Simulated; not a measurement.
Start from SnO$_{2}$ in the rutile structure (space group P4_2/mnm, No. 136; a = 4.828 Å, c = 3.238 Å). Axes: x, y, z lie along a, b, c of the conventional cell.

Perturbation: biaxial strain +2.96 %, plane normal [001], relaxed out of plane (Cartesian); in-plane vectors clamped, the third vector and the atoms free.

Levels (PAW, earlier PAW set): PBE (420 eV, no spin-orbit coupling); r2SCAN (500 eV, no spin-orbit coupling); HSE06 (420 eV, without spin-orbit coupling); PBE+SOC (420 eV, with spin-orbit coupling).

One geometry, relaxed with PBE, under each level:

Notes on the quantities. electron mass: principal values; hole mass: principal values.

The valence-band top lists the three highest levels at Γ (Kramers pairs under SOC), from the VBM.

```tsv
level	band gap	lowest conduction level above the VBM at special points	valence-band top at Γ	electron mass	hole mass	pressure
PBE	0.50 eV	Γ 0.50 eV; X 3.55 eV; M 4.01 eV; A 4.06 eV	0.00, -0.75, -0.75 eV	0.16, 0.17, 0.17 mₑ (at Γ)	1.3, 1.3, 2.3 mₑ (at Γ)	-4.50 GPa
r2SCAN	1.12 eV	Γ 1.12 eV; X 4.21 eV; M 4.69 eV; A 4.79 eV	–	–	–	-12.03 GPa
HSE06	2.14 eV	Γ 2.14 eV; X 5.37 eV; M 5.92 eV	–	–	–	–
PBE+SOC	0.51 eV	Γ 0.51 eV; X 3.56 eV; M 4.02 eV; A 4.06 eV	0.00, -0.74, -0.76 eV	0.16, 0.17, 0.17 mₑ (at Γ)	1.3, 1.3, 2.3 mₑ (at Γ)	-4.53 GPa
```

Single points use the geometry relaxed with PBE. Their cutoffs differ, which shifts pressures a little. The spin-orbit shifts are approximate. Masses are band curvatures over ±0.01 Å⁻¹ around the edge. No phonon test of stability was made.
